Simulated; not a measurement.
PbSe: response to strain

Take PbSe in the rock salt structure (space group Fm-3m, No. 225) as the base.

```
PbSe
1.0
    0.00000     3.05080     3.05080
    3.05080     0.00000     3.05080
    3.05080     3.05080     0.00000
Pb Se
1 1
Direct
  0.00000   0.00000   0.00000
  0.50000   0.50000   0.50000
```

Cartesian axes are those of the cell as printed.

Strains are applied to the cell and any free atomic positions relax.

The values are results of PBEsol (PAW; 420 eV plane waves; no SOC), not measurements.

Task: Only one of these has no band gap. Which?
A. tensor shear ε_xy = +0.29 %
B. tensor shear ε_xy = +2.00 %
C. tensor shear ε_xy = +0.86 %

Result: B, tensor shear ε_xy = +2.00 %. Computed: tensor shear ε_xy = +0.86 %: 0.09 eV; tensor shear ε_xy = +2.00 %: zero; tensor shear ε_xy = +0.29 %: 0.14 eV

The mesh was chosen for an insulator and is coarse for the gapless case. With Pb present, leaving out spin-orbit coupling can change the band edges. Stability against distortions was not tested. All final runs are without spin polarisation. A zero or small gap of PbSe can be the functional's error rather than a property of the material.
